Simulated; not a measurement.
Effective masses and thermopower of ZnO under load (space group I-4m2)

Here is the system:

```
CELL_PARAMETERS angstrom
      0.00000     2.31966     2.17836
      2.31966     0.00000     2.17836
      2.31966     2.31966     0.00000
ATOMIC_POSITIONS crystal
  Zn 0.00000 0.00000 0.00000
  O  0.75000 0.75000 0.75000
```

Computed with r2SCAN with spin-orbit coupling, rigid bands (plane waves, PAW). Condition of this run: uniaxial stress zz = 2 GPa (compression positive) (the target of the relaxation). Cell: cell and atoms relaxed with r2SCAN, then loaded as said.

```json
{
 "band_gap": "1.04 eV",
 "electron conductivity mass (300 K, dilute)": "0.20 (x), 0.20 (y), 0.185 (z) mₑ",
 "hole conductivity mass (300 K, dilute)": "1.51 (x), 1.51 (y), 0.75 (z) mₑ",
 "effective density of states N_c (300 K)": "2.1e18 cm⁻³",
 "effective density of states N_v (300 K)": "3.3e19 cm⁻³",
 "density_of_states_mass_electrons": "0.189 mₑ",
 "density_of_states_mass_holes": "1.19 mₑ",
 "Seebeck coefficient, n-type 1e19 cm⁻³, 300 K": "-112 μV/K",
 "best n-type power factor at 300 K for τ = 10 fs (best axis; densities from 1e16 to 1e21 cm⁻³ tried, whether or not they can be reached)": "1.76 μW/(cm·K²) at 1e19 cm⁻³",
 "Seebeck coefficient, p-type 1e19 cm⁻³, 300 K": "349 μV/K"
}
```

Rigid bands; masses and Seebeck coefficients take one relaxation time τ for all states and one kind of carrier; polarons and phonon drag are left out.
